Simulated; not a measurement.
Take SrCl2 in the fluorite structure (space group Fm-3m, No. 225) as the base.

```yaml
crystal:
  lattice:
    - [0.00000, 3.52050, 3.52050]
    - [3.52050, 0.00000, 3.52050]
    - [3.52050, 3.52050, 0.00000]
  atoms:
    - { symbol: Sr, position: [0.00000, 0.00000, 0.00000] }
    - { symbol: Cl, position: [0.25000, 0.25000, 0.25000] }
    - { symbol: Cl, position: [0.75000, 0.75000, 0.75000] }
```

Cartesian axes are those of the cell as printed.

Level of theory: PBE (PAW; 420 eV plane waves; no spin-orbit coupling).

Perturbation: tensor shear ε_xy = +2.00 % (engineering shear γ = 0.0400), atoms relaxed at fixed cell.

Predict the stress tensor and what it implies for the stiffness.

Stress of the strained cell less that of the base (GPa, compression positive):
```
   0.03   -0.35    0.00
  -0.35    0.03    0.00
   0.00    0.00    0.04
```

Then −Δσ/γ with γ = 2ε = 0.0400 gives secant stiffness values (nonlinear terms included at this strain): C66 ≈ 8.7 GPa.

No phonon test of stability was made.
